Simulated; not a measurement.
## Hypothetical R-3m LuCuSe2: element substitutions

The parent structure is LuCuSe2 (space group R-3m, No. 166; a = 3.9667 Å, c = 18.3893 Å (hexagonal axes); a hypothetical phase, not in the database extracts checked).

Each row replaces one element on all its sites; cell and atoms are relaxed.

Level of theory: r2SCAN/PAW, no spin-orbit coupling.

Q: Only one of these keeps a band gap. Which?
(A) Cu → Hg
(B) Se → Ge
(C) Cu → Co

A: C, Cu → Co. Computed: Cu → Co: 1.21 eV; Cu → Hg: zero; Se → Ge: zero

The magnetic state is the one reached from the starting moments; the real material's order can differ, and small cells can't hold many antiferromagnetic ones. Stability against distortions was not tested. As relaxed here, LuCoSe2, LuHgSe2 and LuCuGe2 are hypothetical phases, not in the database extracts checked. Where the two band edges lie in opposite spin channels, the gap is a spin-flip gap. LuCoSe2 was run spin-polarised, as a ferromagnet with one Co per cell (2 μB); the other runs are not spin-polarised. LuHgSe2 has an odd electron count per cell, so a run without spin can only give it a zero gap; a magnetic state was not tried. LuCuGe2 changed shape or symmetry markedly on relaxing and may have left the parent's structure type.
